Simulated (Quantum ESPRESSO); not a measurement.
Quantum ESPRESSO run on B8O (Pm, 27 atoms in the cell): self-consistent single point.

Method of the run: PBEsol, GBRV 1.5 ultrasoft (PBESOL) pseudopotentials (plane waves; Quantum ESPRESSO).

```
CELL_PARAMETERS angstrom
      5.12191     0.00000     0.00000
      0.00000     5.30539     0.00000
     -0.31485     0.00000     7.33402
ATOMIC_POSITIONS crystal
  B  0.12242 0.00000 0.80028
  B  0.62446 0.50000 0.29563
  B  0.36763 0.23513 0.55915
  B  0.36763 0.76487 0.55915
  B  0.85336 0.73939 0.06450
  B  0.85336 0.26061 0.06450
  B  0.85285 0.00000 0.21844
  B  0.38330 0.50000 0.70074
  B  0.64851 0.77976 0.42697
  B  0.64851 0.22024 0.42697
  B  0.13718 0.26244 0.94143
  B  0.13718 0.73756 0.94143
  B  0.65746 0.00000 0.00309
  B  0.17245 0.50000 0.49824
  B  0.83004 0.16620 0.83348
  B  0.83004 0.83380 0.83348
  B  0.33596 0.66898 0.33065
  B  0.33596 0.33102 0.33065
  B  0.32840 0.00000 0.00529
  B  0.84339 0.50000 0.49455
  B  0.15845 0.83460 0.17401
  B  0.15845 0.16540 0.17401
  B  0.67707 0.33037 0.66246
  B  0.67707 0.66963 0.66246
  O  0.25884 0.50000 0.88082
  O  0.24653 0.00000 0.62186
  O  0.73750 0.50000 0.11775
```

Reference input (self-consistent single point, DFT, PBEsol, plane waves, GBRV 1.5 ultrasoft (PBESOL) pseudopotentials): ecutwfc = 40 Ry; ecutrho = 200 Ry; occupations = smearing; smearing = fermi-dirac; degauss = 0.0036749 Ry; potentials = {B: b_pbesol_v1.4.uspp.F.UPF, O: o_pbesol_v1.2.uspp.F.UPF}; K_POINTS = automatic 5 5 4 0 0 0; conv_thr = 1e-08 Ry; mixing_beta = 0.3. This run's input differs from it in these lines:

```diff
@@ -16,4 +16,4 @@
   ntyp = 2
-  ecutwfc = 40
-  ecutrho = 200
+  ecutwfc = 16
+  ecutrho = 80
   occupations = 'smearing'
```

Output (repeated stretches shortened):

```
     Self-consistent Calculation

     iteration #  1     ecut=    16.00 Ry     beta= 0.30

     total energy              =    -246.92874671 Ry
     estimated scf accuracy    <       2.40166295 Ry

     iteration #  2     ecut=    16.00 Ry     beta= 0.30

     total energy              =    -246.94871356 Ry
     estimated scf accuracy    <       0.51089844 Ry

     iteration #  3     ecut=    16.00 Ry     beta= 0.30

     total energy              =    -246.95994565 Ry
     estimated scf accuracy    <       0.10510803 Ry

   [... 6 blocks of this kind left out ...]

     iteration # 10     ecut=    16.00 Ry     beta= 0.30

     total energy              =    -246.96454391 Ry
     estimated scf accuracy    <       0.00000004 Ry

     iteration # 11     ecut=    16.00 Ry     beta= 0.30
     End of self-consistent calculation

     the Fermi energy is     9.1849 ev

!    total energy              =    -246.96454644 Ry
     estimated scf accuracy    <          9.3E-09 Ry
     smearing contrib. (-TS)   =      -0.00000000 Ry
     internal energy E=F+TS    =    -246.96454644 Ry

     convergence has been achieved in  11 iterations

     Forces acting on atoms (cartesian axes, Ry/au):

     atom    1 type  1   force =    -0.01848965    0.00000000    0.04463053
     atom    2 type  1   force =    -0.02269523    0.00000000    0.05226648
     atom    3 type  1   force =     0.02599512    0.04409309   -0.01353212
     atom    4 type  1   force =     0.02599512   -0.04409309   -0.01353212
     atom    5 type  1   force =     0.02451332    0.05233612   -0.01107040
   [... 18 lines left out ...]
   [... lines left out ...]

     Total force =     0.185770     Total SCF correction =     0.000113

          total   stress  (Ry/bohr**3)                   (kbar)     P=     -742.92
  -0.00523305   0.00000000  -0.00031238         -769.81        0.00      -45.95
   0.00000000  -0.00485723   0.00000000            0.00     -714.52        0.00
  -0.00031238   0.00000000  -0.00506055          -45.95        0.00     -744.43

   JOB DONE.
```

The run converged in 11 iterations. Against the reference run the free energy goes up by 1.47 eV/atom, the pressure goes from -1.03 to -74.29 GPa, the largest force goes from 0.156 to 1.513 eV/Å and the gap on the mesh goes from 2.264 to 2.249 eV.

The starting cell comes from a database of computed structures (which also holds hypothetical and non-ambient phases and stackings), without a prior relaxation at this level. The forces above 1 eV/Å come from the lowered cutoff, not from the geometry: at 40 Ry the largest is 0.156 eV/Å. The pressure likewise carries the error of an incomplete plane-wave basis.

Cost on one core of a shared machine: roughly 40 s.
